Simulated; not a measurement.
Step 2 of the relaxation of Os on the W site in bcc W, charge 0: positions (Å) and forces (eV/Å). All values below come from PBE, PAW (plane waves to 420 eV). 4×4×4 shifted k-points, no spin polarisation. The relaxation began from host sites. No random moves were made, so the site's symmetry is held.

```
54
Lattice="9.5529 0.0000 0.0000 0.0000 9.5529 0.0000 0.0000 0.0000 9.5529" Properties=species:S:1:pos:R:3:forces:R:3 pbc="T T T"
Os     0.0000     0.0000     0.0000    0.0000    0.0000    0.0000
W      1.6128     1.6128     1.6128   -0.2915   -0.2915   -0.2915
W      0.0000     0.0000     3.1301    0.0000    0.0000    0.6617
W      1.5886     1.5886     4.7764    0.0083    0.0083    0.0000
W      0.0000     0.0000     6.4227    0.0000    0.0000   -0.6617
W      1.6128     1.6128     7.9401   -0.2915   -0.2915    0.2915
W      0.0000     3.1301     0.0000    0.0000    0.6617    0.0000
W      1.5886     4.7764     1.5886    0.0083    0.0000    0.0083
W      0.0000     3.1728     3.1728    0.0000    0.2090    0.2090
W      1.5883     4.7764     4.7764    0.0167    0.0000    0.0000
W      0.0000     3.1728     6.3800    0.0000    0.2090   -0.2090
W      1.5886     4.7764     7.9642    0.0083    0.0000   -0.0083
W      0.0000     6.4227     0.0000    0.0000   -0.6617    0.0000
W      1.6128     7.9401     1.6128   -0.2915    0.2915   -0.2915
W      0.0000     6.3800     3.1728    0.0000   -0.2090    0.2090
W      1.5886     7.9642     4.7764    0.0083   -0.0083    0.0000
W      0.0000     6.3800     6.3800    0.0000   -0.2090   -0.2090
W      1.6128     7.9401     7.9401   -0.2915    0.2915    0.2915
W      3.1301     0.0000     0.0000    0.6617    0.0000    0.0000
W      4.7764     1.5886     1.5886    0.0000    0.0083    0.0083
W      3.1728     0.0000     3.1728    0.2090    0.0000    0.2090
W      4.7764     1.5883     4.7764    0.0000    0.0167    0.0000
W      3.1728     0.0000     6.3800    0.2090    0.0000   -0.2090
W      4.7764     1.5886     7.9642    0.0000    0.0083   -0.0083
W      3.1728     3.1728     0.0000    0.2090    0.2090    0.0000
W      4.7764     4.7764     1.5883    0.0000    0.0000    0.0167
W      3.1917     3.1917     3.1917   -0.0814   -0.0814   -0.0814
W      4.7764     4.7764     4.7764    0.0000    0.0000    0.0000
W      3.1917     3.1917     6.3611   -0.0814   -0.0814    0.0814
W      4.7764     4.7764     7.9646    0.0000    0.0000   -0.0167
W      3.1728     6.3800     0.0000    0.2090   -0.2090    0.0000
W      4.7764     7.9642     1.5886    0.0000   -0.0083    0.0083
W      3.1917     6.3611     3.1917   -0.0814    0.0814   -0.0814
W      4.7764     7.9646     4.7764    0.0000   -0.0167    0.0000
W      3.1917     6.3611     6.3611   -0.0814    0.0814    0.0814
W      4.7764     7.9642     7.9642    0.0000   -0.0083   -0.0083
W      6.4227     0.0000     0.0000   -0.6617    0.0000    0.0000
W      7.9401     1.6128     1.6128    0.2915   -0.2915   -0.2915
W      6.3800     0.0000     3.1728   -0.2090    0.0000    0.2090
W      7.9642     1.5886     4.7764   -0.0083    0.0083    0.0000
W      6.3800     0.0000     6.3800   -0.2090    0.0000   -0.2090
W      7.9401     1.6128     7.9401    0.2915   -0.2915    0.2915
W      6.3800     3.1728     0.0000   -0.2090    0.2090    0.0000
W      7.9642     4.7764     1.5886   -0.0083    0.0000    0.0083
W      6.3611     3.1917     3.1917    0.0814   -0.0814   -0.0814
W      7.9646     4.7764     4.7764   -0.0167    0.0000    0.0000
W      6.3611     3.1917     6.3611    0.0814   -0.0814    0.0814
W      7.9642     4.7764     7.9642   -0.0083    0.0000   -0.0083
W      6.3800     6.3800     0.0000   -0.2090   -0.2090    0.0000
W      7.9401     7.9401     1.6128    0.2915    0.2915   -0.2915
W      6.3611     6.3611     3.1917    0.0814    0.0814   -0.0814
W      7.9642     7.9642     4.7764   -0.0083   -0.0083    0.0000
W      6.3611     6.3611     6.3611    0.0814    0.0814    0.0814
W      7.9401     7.9401     7.9401    0.2915    0.2915    0.2915
```

The cell's energy here lies 0.16 eV above the relaxed end, reached after 3 steps.
